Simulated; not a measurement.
BaTiO3 (Amm2, No. 38, 5 atoms in the cell; start mp-5777), treated with PBEsol (PAW).

Run with plane-wave cutoff 500 eV, 10×10×10 k mesh, gaussian smearing 0.02 eV, no spin polarisation, scalar-relativistic PAW data made under PBE.

Cell (relaxed at this level):

```xyz
5
Lattice="3.9499 0.0000 0.0000 0.0000 2.8286 2.8389 0.0000 -2.8286 2.8389" Properties=species:S:1:pos:R:3 pbc="T T T"
Ba     0.0000     0.0000     0.0208
Ti     1.9749     0.0000     2.9324
O      1.9749     1.3890     4.1781
O      1.9749    -1.3890     4.1781
O      0.0000     0.0000     2.7709
```

Q: What does this level give for the band gap?

A: 
band gap: 2.15 eV (on the SCF k mesh)

Note: the relaxation could not lower the start's symmetry, so the cell can be a saddle point above a distorted one.

Spin–orbit coupling is not included.

Static lattice: no zero-point or thermal effects.

Cost on a shared machine: very roughly 4 core-minutes.

A start named mp-… is a Materials Project structure, which need not be a measured phase.
